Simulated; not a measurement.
PbI₂ (R-3m, No. 166, 6 atoms in the cell; start mp-540789) was calculated with r²SCAN0 (PAW).

Settings: plane-wave cutoff 520 eV, 6×6×6 k mesh, Fermi–Dirac smearing 0.01 eV, scalar-relativistic PAW data made under PBE.

Cell (relaxed with PBEsol):

```xyz
6
Lattice="2.2700 1.3106 14.1971 -2.2700 1.3106 14.1971 0.0000 -2.6212 14.1971" Properties=species:S:1:pos:R:3 pbc="T T T"
Pb     0.0000     0.0000     0.0000
Pb     0.0000     0.0000    21.2956
I      0.0000     0.0000    37.3559
I      0.0000     0.0000     5.2354
I      0.0000     0.0000    30.2572
I      0.0000     0.0000    12.3340
```

Task: Predict the band gap.

Result: 
band gap: 3.86 eV (on the SCF k mesh)

Note: cell and atoms aren't relaxed at this level (largest force component 0.05 eV/Å, pressure 0.9 GPa).

Spin–orbit coupling is not included; with these elements it can move the gap by several tenths of an eV or more.

Computed values are for the static lattice.

The result took roughly 50 core-minutes.

A start named mp-… is a Materials Project structure, which need not be a measured phase.
